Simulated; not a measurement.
This concerns the energy of one form of ZrAl3 over another. The value is E(A) − E(B), in meV per atom.

A: ZrAl3 (I4/mmm), 8 atoms in the cell, k-point mesh 12×12×12 on the run's own vectors.
```
Al3Zr
1.0
    0.00000    -4.01763     0.00000
    4.01763     0.00000     0.00000
   -2.00882     2.00882     8.65849
Zr Al
2 6
Direct
  0.88121   0.88121   0.76242
  0.11879   0.11879   0.23758
  0.00000   0.50000   0.00000
  0.50000   0.00000   0.00000
  0.75000   0.25000   0.50000
  0.25000   0.75000   0.50000
  0.62524   0.62524   0.25048
  0.37476   0.37476   0.74952
```

B: ZrAl3 (Cu3Au type, Pm-3m), 4 atoms in the cell; this is a cell whose start was taken from, or built on, an entry of a structure database, and that this text hasn't matched to a measured one, k-point mesh 12×12×12 on the run's own vectors.
```yaml
crystal:
  lattice:
    - [4.10603, 0.00000, 0.00000]
    - [0.00000, 4.10603, 0.00000]
    - [0.00000, 0.00000, 4.10603]
  atoms:
    - { symbol: Zr, position: [0.00000, 0.00000, 0.00000] }
    - { symbol: Al, position: [0.00000, 0.50000, 0.50000] }
    - { symbol: Al, position: [0.50000, 0.00000, 0.50000] }
    - { symbol: Al, position: [0.50000, 0.50000, 0.00000] }
```

All numbers come from an electronic-structure code, plane waves with PAW, its PAW set soft_1, cutoff 420 eV. The structures are at rest with PBE. Neutral cells; Fermi-Dirac smearing of at most 0.10 eV in the solids, energies taken to zero width. A dispersion term (D3(BJ), or D4 for r2SCAN) was computed beside these levels and is taken off wherever the name lacks it. Space groups of crystals are read within 0.01 Å. Nuclei at rest; no vibrational terms. The structures are the rest points that the relaxations reached, not proven lowest.

Q: Give the value at the level PBE.

A: -27 meV/atom for A less B, so ZrAl3 (I4/mmm) (A) lies lower.
